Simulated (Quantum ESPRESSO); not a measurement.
Input and output of a self-consistent single point for HfSi2 (Cmcm, 6 atoms in the cell) (Quantum ESPRESSO).

Method: PBE, PseudoDojo standard norm-conserving (PBE) pseudopotentials (plane waves; Quantum ESPRESSO).

The change in words: lattice scaled by 0.98. Reference geometry:
```
CELL_PARAMETERS angstrom
      1.84418    -7.37912     0.00000
      1.84418     7.37912     0.00000
      0.00000     0.00000     3.69020
ATOMIC_POSITIONS crystal
  Hf 0.89426 0.10574 0.25000
  Hf 0.10574 0.89426 0.75000
  Si 0.25021 0.74979 0.25000
  Si 0.74979 0.25021 0.75000
  Si 0.44717 0.55283 0.75000
  Si 0.55283 0.44717 0.25000
```

Reference input (self-consistent single point, DFT, PBE, plane waves, PseudoDojo standard norm-conserving (PBE) pseudopotentials): ecutwfc = 60 Ry; occupations = smearing; smearing = gauss; degauss = 0.0099958 Ry; potentials = {Hf: Hf.upf, Si: Si.upf}; K_POINTS = automatic 7 7 7 0 0 0; conv_thr = 1e-11 Ry; mixing_beta = 0.3. This run's input differs from it in these lines:

```diff
@@ -25,5 +25,5 @@
 CELL_PARAMETERS bohr
-   3.4849894553   -13.9445139510     0.0000000000
-   3.4849894553    13.9445139510     0.0000000000
-   0.0000000000     0.0000000000     6.9734749040
+   3.4152887970   -13.6656243901     0.0000000000
+   3.4152887970    13.6656243901     0.0000000000
+   0.0000000000     0.0000000000     6.8340055571
 ATOMIC_POSITIONS crystal
```

Output (repeated stretches shortened):

```
     Self-consistent Calculation

     iteration #  1     ecut=    60.00 Ry     beta= 0.30

     Threshold (ethr) on eigenvalues was too large:
     Diagonalizing with lowered threshold

     total energy              =    -259.74492578 Ry
     estimated scf accuracy    <       0.06680437 Ry

     iteration #  2     ecut=    60.00 Ry     beta= 0.30

     total energy              =    -259.74165169 Ry
     estimated scf accuracy    <       0.02362843 Ry

     iteration #  3     ecut=    60.00 Ry     beta= 0.30

     total energy              =    -259.74361076 Ry
     estimated scf accuracy    <       0.00549100 Ry

   [... 12 blocks of this kind left out ...]

     iteration # 16     ecut=    60.00 Ry     beta= 0.30

     total energy              =    -259.74405121 Ry
     estimated scf accuracy    <          6.1E-11 Ry

     iteration # 17     ecut=    60.00 Ry     beta= 0.30
     End of self-consistent calculation

     the Fermi energy is    13.6587 ev

!    total energy              =    -259.74405121 Ry
     estimated scf accuracy    <          2.7E-12 Ry
     smearing contrib. (-TS)   =      -0.00074031 Ry
     internal energy E=F+TS    =    -259.74331091 Ry

     convergence has been achieved in  17 iterations

     Forces acting on atoms (cartesian axes, Ry/au):

     atom    1 type  1   force =     0.00000000   -0.00284193   -0.00000000
     atom    2 type  1   force =     0.00000000    0.00284193    0.00000000
     atom    3 type  2   force =     0.00000000    0.00104817    0.00000000
     atom    4 type  2   force =     0.00000000   -0.00104817   -0.00000000
     atom    5 type  2   force =     0.00000000    0.00960228    0.00000000
     atom    6 type  2   force =     0.00000000   -0.00960228    0.00000000

     Total force =     0.014239     Total SCF correction =     0.000004

          total   stress  (Ry/bohr**3)                   (kbar)     P=       64.12
   0.00047380  -0.00000000   0.00000000           69.70       -0.00        0.00
   0.00000000   0.00038906   0.00000000            0.00       57.23        0.00
   0.00000000   0.00000000   0.00044471            0.00        0.00       65.42

   JOB DONE.
```

The run converged in 17 iterations. Against the reference run the free energy rises by 11.4 meV/atom, the pressure goes from -2.26 to 6.41 GPa and the largest force goes from 0.099 to 0.247 eV/Å. The full log also holds: “c_bands:  2 eigenvalues not converged”.

The starting cell comes from a database of computed structures (which also holds hypothetical and non-ambient phases and stackings), without a prior relaxation at this level. Its lattice was rescaled by a random factor within 2.5 % of one. For this run, on top of that: lattice scaled by 0.98. Spin-orbit coupling is off. With a pressure of about 6 GPa the cell is away from its equilibrium volume at this level.

Cost on one core of a shared machine: roughly 6 min.
